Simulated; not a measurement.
N interstitial in NiAl (Pm-3m). Level of theory: PBE, PAW (plane waves to 420 eV).

Input file:

Input:
```yaml
crystal:
  lattice:
    - [8.67896853, 0.0, 0.0]
    - [0.0, 8.67896853, 0.0]
    - [0.0, 0.0, 8.67896853]
  atoms:
    - { symbol: Al, position: [0.1666666667, 0.1666666667, 0.1666666667] }
    - { symbol: Ni, position: [0.0, 0.0, 0.0] }
    - { symbol: Al, position: [0.1666666667, 0.1666666667, 0.5] }
    - { symbol: Ni, position: [0.0, 0.0, 0.3333333333] }
    - { symbol: Al, position: [0.1666666667, 0.1666666667, 0.8333333333] }
    - { symbol: Ni, position: [0.0, 0.0, 0.6666666667] }
    - { symbol: Al, position: [0.1666666667, 0.5, 0.1666666667] }
    - { symbol: Ni, position: [0.0, 0.3333333333, 0.0] }
    - { symbol: Al, position: [0.1666666667, 0.5, 0.5] }
    - { symbol: Ni, position: [0.0, 0.3333333333, 0.3333333333] }
    - { symbol: Al, position: [0.1666666667, 0.5, 0.8333333333] }
    - { symbol: Ni, position: [0.0, 0.3333333333, 0.6666666667] }
    - { symbol: Al, position: [0.1666666667, 0.8333333333, 0.1666666667] }
    - { symbol: Ni, position: [0.0, 0.6666666667, 0.0] }
    - { symbol: Al, position: [0.1666666667, 0.8333333333, 0.5] }
    - { symbol: Ni, position: [0.0, 0.6666666667, 0.3333333333] }
    - { symbol: Al, position: [0.1666666667, 0.8333333333, 0.8333333333] }
    - { symbol: Ni, position: [0.0, 0.6666666667, 0.6666666667] }
    - { symbol: Al, position: [0.5, 0.1666666667, 0.1666666667] }
    - { symbol: Ni, position: [0.3333333333, 0.0, 0.0] }
    - { symbol: Al, position: [0.5, 0.1666666667, 0.5] }
    - { symbol: Ni, position: [0.3333333333, 0.0, 0.3333333333] }
    - { symbol: Al, position: [0.5, 0.1666666667, 0.8333333333] }
    - { symbol: Ni, position: [0.3333333333, 0.0, 0.6666666667] }
    - { symbol: Al, position: [0.5, 0.5, 0.1666666667] }
    - { symbol: Ni, position: [0.3333333333, 0.3333333333, 0.0] }
    - { symbol: Al, position: [0.5, 0.5, 0.5] }
    - { symbol: Ni, position: [0.3333333333, 0.3333333333, 0.3333333333] }
    - { symbol: Al, position: [0.5, 0.5, 0.8333333333] }
    - { symbol: Ni, position: [0.3333333333, 0.3333333333, 0.6666666667] }
    - { symbol: Al, position: [0.5, 0.8333333333, 0.1666666667] }
    - { symbol: Ni, position: [0.3333333333, 0.6666666667, 0.0] }
    - { symbol: Al, position: [0.5, 0.8333333333, 0.5] }
    - { symbol: Ni, position: [0.3333333333, 0.6666666667, 0.3333333333] }
    - { symbol: Al, position: [0.5, 0.8333333333, 0.8333333333] }
    - { symbol: Ni, position: [0.3333333333, 0.6666666667, 0.6666666667] }
    - { symbol: Al, position: [0.8333333333, 0.1666666667, 0.1666666667] }
    - { symbol: Ni, position: [0.6666666667, 0.0, 0.0] }
    - { symbol: Al, position: [0.8333333333, 0.1666666667, 0.5] }
    - { symbol: Ni, position: [0.6666666667, 0.0, 0.3333333333] }
    - { symbol: Al, position: [0.8333333333, 0.1666666667, 0.8333333333] }
    - { symbol: Ni, position: [0.6666666667, 0.0, 0.6666666667] }
    - { symbol: Al, position: [0.8333333333, 0.5, 0.1666666667] }
    - { symbol: Ni, position: [0.6666666667, 0.3333333333, 0.0] }
    - { symbol: Al, position: [0.8333333333, 0.5, 0.5] }
    - { symbol: Ni, position: [0.6666666667, 0.3333333333, 0.3333333333] }
    - { symbol: Al, position: [0.8333333333, 0.5, 0.8333333333] }
    - { symbol: Ni, position: [0.6666666667, 0.3333333333, 0.6666666667] }
    - { symbol: Al, position: [0.8333333333, 0.8333333333, 0.1666666667] }
    - { symbol: Ni, position: [0.6666666667, 0.6666666667, 0.0] }
    - { symbol: Al, position: [0.8333333333, 0.8333333333, 0.5] }
    - { symbol: Ni, position: [0.6666666667, 0.6666666667, 0.3333333333] }
    - { symbol: Al, position: [0.8333333333, 0.8333333333, 0.8333333333] }
    - { symbol: Ni, position: [0.6666666667, 0.6666666667, 0.6666666667] }
    - { symbol: N, position: [0.0, 0.0848, 0.166667] }
  host:
    repeats: [3, 3, 3]
    atoms:
      - { symbol: Al, position: [0.5, 0.5, 0.5] }
      - { symbol: Ni, position: [0.0, 0.0, 0.0] }
basis:
  ecutwfc: 420
  ecutrho_ratio: 4
  xc_grid: 2
kpoints:
  mp_grid: { grid: [4, 4, 4], shift: [0.5, 0.5, 0.5] }
hamiltonian:
  xc: pbe
  dispersion: none
  pseudopotentials: { kind: paw }
scf:
  n_extra_bands: 67
  occupations: { method: fermi_dirac, width: 0.05 }
relax:
  f_tol: 0.02
  max_steps: 90
checkpoint:
  write: qp0m0.run
  write_every: 1000
output:
  forces: true
```

Log, shortened and rounded:

```
WARN the atoms were moved onto the symmetric positions of the space group found under crystal.symmetry.tolerance 1.0e-5 (fractional …
Relaxation: its limit of steps is 90 (relax.max_steps)
WARN dft: RAYON_NUM_THREADS=4 ignored (pool sized by the plan → 4); use --threads N
Pseudopotentials: kind: paw
Pseudopotential: Al, paw, valence charge 3
Pseudopotential: Ni, paw, valence charge 18
Pseudopotential: N, paw, valence charge 5
Functional definition: PBE
Crystal: 55 atoms, lattice volume = 653.739 Å³
Basis set: ecut = 420 eV, 12893 PW (Γ), exchange–correlation on 120×120×120 points (8 copies of the dense FFT grid, shifted against one another)
Bands: 353, of which v1, the nominal top of the filled ones, is band 286 counted from 1 (285 counted from 0)
Symmetry: 4 space group operations
Space group: Pmm2 (ITA 25), of the structure as read, at distance tolerance 8.7e-5 Å
k-points: 8 of 64 (time reversal used)
Initial density: superposition of atomic densities (neutral atoms: chi_scale 0, normalization atom), corrected by the library's trained network
Initial wavefunctions: pseudopotential atomic-orbital guess
Eigensolver: davidson
Functional: x = pbe(κ = 0.804, μ = 0.219515), c = pbe(β = 0.066725)
SCF iter   1: F=—  HF=-172599.126321 eV  |F-HF|=—  |Δ(HF+E_count)|=         —  Δρ=5.39e-3  dr2=1.83e-1  ethr=1.77e-3  ⟨swp⟩=5.0  Hψ=10333  notcnv=0  defer=224
all-band conjugate gradients solve this SCF's bands
preconditioner: auto → Kerker (q_TF=auto, 2.668 Å⁻¹)
SCF iter   2: F=—  HF=-172599.101191 eV  |F-HF|=—  |Δ(HF+E_count)|=   2.51e-2  Δρ=2.41e-3  dr2=5.38e-2  ethr=3.19e-5  ⟨swp⟩=2.0  Hψ=4274  notcnv=0  defer=377
SCF iter   3: F=—  HF=-172599.095848 eV  |F-HF|=—  |Δ(HF+E_count)|=   5.34e-3  Δρ=7.77e-4  dr2=8.86e-3  ethr=9.41e-6  ⟨swp⟩=2.0  Hψ=3632  notcnv=0  defer=377
SCF iter   4: F=—  HF=-172599.096518 eV  |F-HF|=—  |Δ(HF+E_count)|=   6.70e-4  Δρ=1.98e-4  dr2=1.00e-3  ethr=1.55e-6  ⟨swp⟩=1.6  Hψ=2434  notcnv=0  defer=377
SCF iter   5: F=—  HF=-172599.096382 eV  |F-HF|=—  |Δ(HF+E_count)|=   1.36e-4  Δρ=1.24e-4  dr2=1.25e-4  ethr=1.75e-7  ⟨swp⟩=2.0  Hψ=3698  notcnv=0  defer=377
SCF iter   6: F=—  HF=-172599.096366 eV  |F-HF|=—  |Δ(HF+E_count)|=   1.66e-5  Δρ=5.46e-5  dr2=2.07e-5  ethr=2.19e-8  ⟨swp⟩=2.0  Hψ=4718  notcnv=0  defer=377
SCF iter   7: F=-172599.096362 eV  HF=-172599.096364 eV  |F-HF|=2.31e-6  |Δ(HF+E_count)|=   1.25e-6  Δρ=1.19e-5  dr2=2.26e-6  ethr=1.75e-9  ⟨swp⟩=4.0  Hψ=8294  notcnv=0
SCF 1 converged in 7 iterations: F = -172599.096362 eV  dr2 = 2.26e-6
relax step   1: F+E_penalty+E_count = -172599.09636196 eV  Δ(F+E_penalty+E_count) = +0.000e0 eV  max|allowed force component| = 7.605e0 eV/Å  Δτ_max = 0.0000 Å  (7 SCF iters, dr2 threshold 1.00e-5 eV, accepted)
relax step   2: F+E_penalty+E_count = -172601.09062096 eV  Δ(F+E_penalty+E_count) = -1.994e0 eV  max|allowed force component| = 4.243e0 eV/Å  Δτ_max = 0.0793 Å  (6 SCF iters, dr2 threshold 1.00e-4 eV, accepted)
relax step   3: F+E_penalty+E_count = -172602.39575088 eV  Δ(F+E_penalty+E_count) = -1.305e0 eV  max|allowed force component| = 1.154e0 eV/Å  Δτ_max = 0.1328 Å  (6 SCF iters, dr2 threshold 1.00e-4 eV, accepted)
relax step   4: F+E_penalty+E_count = -172602.53117526 eV  Δ(F+E_penalty+E_count) = -1.354e-1 eV  max|allowed force component| = 3.803e-1 eV/Å  Δτ_max = 0.1052 Å  (6 SCF iters, dr2 threshold 9.85e-5 eV, accepted)
relax step   5: F+E_penalty+E_count = -172602.64613471 eV  Δ(F+E_penalty+E_count) = -1.150e-1 eV  max|allowed force component| = 5.415e-1 eV/Å  Δτ_max = 0.2000 Å  (7 SCF iters, dr2 threshold 1.07e-5 eV, accepted)
relax step   6: F+E_penalty+E_count = -172602.80615400 eV  Δ(F+E_penalty+E_count) = -1.600e-1 eV  max|allowed force component| = 5.737e-1 eV/Å  Δτ_max = 0.2000 Å  (6 SCF iters, dr2 threshold 3.18e-5 eV, accepted)
relax step   7: F+E_penalty+E_count = -172602.88386049 eV  Δ(F+E_penalty+E_count) = -7.771e-2 eV  max|allowed force component| = 7.022e-2 eV/Å  Δτ_max = 0.2000 Å  (6 SCF iters, dr2 threshold 1.00e-4 eV, accepted)
relax step   8: F+E_penalty+E_count = -172602.88922720 eV  Δ(F+E_penalty+E_count) = -5.367e-3 eV  max|allowed force component| = 4.511e-2 eV/Å  Δτ_max = 0.0544 Å  (9 SCF iters, accepted)
relax step   9: F+E_penalty+E_count = -172602.88954298 eV  Δ(F+E_penalty+E_count) = -3.158e-4 eV  max|allowed force component| = 2.811e-3 eV/Å  Δτ_max = 0.0110 Å  (7 SCF iters, accepted)
the relaxation is at rest under the 4 symmetry operations that the run kept from its start: a minimum is not shown …
SCF converged after 7 iterations
Free energy (F): -172602.889543 eV
Harris-Foulkes:  -172602.889543 eV  (|F-HF|=2.22e-8)
Internal energy: -172602.734820 eV  (E = F + TS)
E sigma→0 (E₀):  -172602.812181 eV
Entropy (-TS):   -0.154723 eV (-2.813 meV/atom)
Fermi energy:    13.927180 eV
--- Per-component energies (eV) ---
  E_band       = -9091.334102
  E_kinetic    = 8530.731515
  E_local      = -120627.467295  (includes V_loc(G=0)·N_el)
  E_nonlocal   = 17533.861467
  E_hartree    = 51903.310697
  E_xc         = -3469.371331
  E_vxc        = -3873.182700  (∫ρ·V_xc dr)
  E_paw        = -56835.520332  (= ΣΔE_a)
  E_vpaw       = -14461.866452  (= ΣTr[D̂ρ^β])
  E_aug_tail   = 0.013541  (compensation charges beyond the density's cutoff)
  E_ewald      = -69638.293081
  E_smearing   = -0.154723  (= −TS)
  E_closure    = -0.000000  (closes the sum)
  Σ components = -172602.889543   (vs F -172602.889543, Δ=0.00e0)
  [band-id]    e_kinetic+e_local+e_nonlocal+2·e_hartree+e_vxc+e_vpaw+e_augmentation_tail = -9091.288530   (vs E_band -9091.334102, Δ=4.56e-2)
--- Forces (eV/Å), atoms counted from 1 ---
  atom   1  Al     0.00014569    -0.00078390     0.00000000
  atom   2  Ni     0.00000000     0.00137764    -0.00281090
  atom   3  Al     0.00105287     0.00065434    -0.00031852
  atom   4  Ni     0.00000000     0.00137764     0.00281090
  atom   5  Al     0.00105287     0.00065434     0.00031852
  atom   6  Ni     0.00000000    -0.00017561     0.00000000
  atom   7  Al    -0.00050346     0.00016393     0.00000000
  atom   8  Ni     0.00000000     0.00105741    -0.00084173
  atom   9  Al     0.00003238    -0.00001167    -0.00050400
  atom  10  Ni     0.00000000     0.00105741     0.00084173
  atom  11  Al     0.00003238    -0.00001167     0.00050400
  atom  12  Ni     0.00000000     0.00068182     0.00000000
  atom  13  Al    -0.00054775    -0.00056987     0.00000000
  atom  14  Ni    -0.00000000     0.00038271     0.00040711
  atom  15  Al    -0.00044974     0.00018734    -0.00100271
  atom  16  Ni     0.00000000     0.00038271    -0.00040711
  atom  17  Al    -0.00044974     0.00018734     0.00100271
  atom  18  Ni     0.00000000     0.00047870     0.00000000
  atom  19  Al     0.00000000    -0.00119621     0.00000000
  atom  20  Ni     0.00007575     0.00026043     0.00000316
  atom  21  Al     0.00000000     0.00002345     0.00035304
  atom  22  Ni     0.00007575     0.00026043    -0.00000316
  atom  23  Al     0.00000000     0.00002345    -0.00035304
  atom  24  Ni     0.00049615    -0.00027577     0.00000000
  atom  25  Al     0.00000000     0.00040730     0.00000000
  atom  26  Ni     0.00019573    -0.00052786    -0.00028239
  atom  27  Al     0.00000000    -0.00076317    -0.00063287
  atom  28  Ni     0.00019573    -0.00052786     0.00028239
  atom  29  Al     0.00000000    -0.00076317     0.00063287
  atom  30  Ni     0.00081342    -0.00012219     0.00000000
  atom  31  Al     0.00000000    -0.00056411     0.00000000
  atom  32  Ni    -0.00021443    -0.00015900    -0.00031268
  atom  33  Al     0.00000000     0.00010889    -0.00087735
  atom  34  Ni    -0.00021443    -0.00015900     0.00031268
  atom  35  Al     0.00000000     0.00010889     0.00087735
  atom  36  Ni    -0.00047508    -0.00068255     0.00000000
  atom  37  Al    -0.00014569    -0.00078390     0.00000000
  atom  38  Ni    -0.00007575     0.00026043     0.00000316
  atom  39  Al    -0.00105287     0.00065434    -0.00031852
  atom  40  Ni    -0.00007575     0.00026043    -0.00000316
  atom  41  Al    -0.00105287     0.00065434     0.00031852
  atom  42  Ni    -0.00049615    -0.00027577     0.00000000
  atom  43  Al     0.00050346     0.00016393     0.00000000
  atom  44  Ni    -0.00019573    -0.00052786    -0.00028239
  atom  45  Al    -0.00003238    -0.00001167    -0.00050400
  atom  46  Ni    -0.00019573    -0.00052786     0.00028239
  atom  47  Al    -0.00003238    -0.00001167     0.00050400
  atom  48  Ni    -0.00081342    -0.00012219     0.00000000
  atom  49  Al     0.00054775    -0.00056987     0.00000000
  atom  50  Ni     0.00021443    -0.00015900    -0.00031268
  atom  51  Al     0.00044974     0.00018734    -0.00100271
  atom  52  Ni     0.00021443    -0.00015900     0.00031268
  atom  53  Al     0.00044974     0.00018734     0.00100271
  atom  54  Ni     0.00047508    -0.00068255     0.00000000
  atom  55  N      0.00000000    -0.00112041     0.00000000
  max |Σ_I F_I| component: 4.10e-5 eV/Å
--- Band table ---
  band table: none
--- Relaxed structure (9 steps of the walk, 9 accepted, 0 SCFs on fresh bases) ---
  F+E_penalty+E_count = -172602.88954298 eV   max|allowed force component| = 2.811e-3 eV/Å
  atoms:
    - { symbol: Al, position: [0.162276, 0.163883, 0.166667] }
    - { symbol: Ni, position: [-3.36156e-19, 0.001175, -0.049386] }
    - { symbol: Al, position: [0.172018, 0.173620, 0.505025] }
    - { symbol: Ni, position: [-3.36156e-19, 0.001175, 0.382719] }
    - { symbol: Al, position: [0.172018, 0.173620, 0.828308] }
    - { symbol: Ni, position: [-3.36156e-19, 0.001379, 0.666667] }
    - { symbol: Al, position: [0.165306, 0.501613, 0.166667] }
    - { symbol: Ni, position: [-3.36156e-19, 0.338979, -0.001151] }
    - { symbol: Al, position: [0.168522, 0.501556, 0.499321] }
    - { symbol: Ni, position: [-3.36156e-19, 0.338979, 0.334484] }
    - { symbol: Al, position: [0.168522, 0.501556, 0.834012] }
    - { symbol: Ni, position: [-3.36156e-19, 0.340345, 0.666667] }
    - { symbol: Al, position: [0.162261, 0.839353, 0.166667] }
    - { symbol: Ni, position: [-3.36156e-19, 0.664297, -0.001177] }
    - { symbol: Al, position: [0.172246, 0.829353, 0.505098] }
    - { symbol: Ni, position: [-3.36156e-19, 0.664297, 0.334511] }
    - { symbol: Al, position: [0.172246, 0.829353, 0.828236] }
    - { symbol: Ni, position: [-3.36156e-19, 0.662769, 0.666667] }
    - { symbol: Al, position: [0.5, 0.166899, 0.166667] }
    - { symbol: Ni, position: [0.337346, 0.001564, -0.001170] }
    - { symbol: Al, position: [0.5, 0.170097, 0.499296] }
    - { symbol: Ni, position: [0.337346, 0.001564, 0.334503] }
    - { symbol: Al, position: [0.5, 0.170097, 0.834038] }
    - { symbol: Ni, position: [0.338781, 0.001635, 0.666667] }
    - { symbol: Al, position: [0.5, 0.501490, 0.166667] }
    - { symbol: Ni, position: [0.331223, 0.332833, 0.003028] }
    - { symbol: Al, position: [0.5, 0.501498, 0.494921] }
    - { symbol: Ni, position: [0.331223, 0.332833, 0.330305] }
    - { symbol: Al, position: [0.5, 0.501498, 0.838412] }
    - { symbol: Ni, position: [0.337287, 0.338843, 0.666667] }
    - { symbol: Al, position: [0.5, 0.836285, 0.166667] }
    - { symbol: Ni, position: [0.331345, 0.670255, 0.003067] }
    - { symbol: Al, position: [0.5, 0.833048, 0.499343] }
    - { symbol: Ni, position: [0.331345, 0.670255, 0.330267] }
    - { symbol: Al, position: [0.5, 0.833048, 0.833991] }
    - { symbol: Ni, position: [0.337432, 0.664129, 0.666667] }
    - { symbol: Al, position: [0.837724, 0.163883, 0.166667] }
    - { symbol: Ni, position: [0.662654, 0.001564, -0.001170] }
    - { symbol: Al, position: [0.827982, 0.173620, 0.505025] }
    - { symbol: Ni, position: [0.662654, 0.001564, 0.334503] }
    - { symbol: Al, position: [0.827982, 0.173620, 0.828308] }
    - { symbol: Ni, position: [0.661219, 0.001635, 0.666667] }
    - { symbol: Al, position: [0.834694, 0.501613, 0.166667] }
    - { symbol: Ni, position: [0.668777, 0.332833, 0.003028] }
    - { symbol: Al, position: [0.831478, 0.501556, 0.499321] }
    - { symbol: Ni, position: [0.668777, 0.332833, 0.330305] }
    - { symbol: Al, position: [0.831478, 0.501556, 0.834012] }
    - { symbol: Ni, position: [0.662713, 0.338843, 0.666667] }
    - { symbol: Al, position: [0.837739, 0.839353, 0.166667] }
    - { symbol: Ni, position: [0.668655, 0.670255, 0.003067] }
    - { symbol: Al, position: [0.827754, 0.829353, 0.505098] }
    - { symbol: Ni, position: [0.668655, 0.670255, 0.330267] }
    - { symbol: Al, position: [0.827754, 0.829353, 0.828236] }
    - { symbol: Ni, position: [0.662568, 0.664129, 0.666667] }
    - { symbol: N, position: [-3.36156e-19, 0.001811, 0.166667] }
```
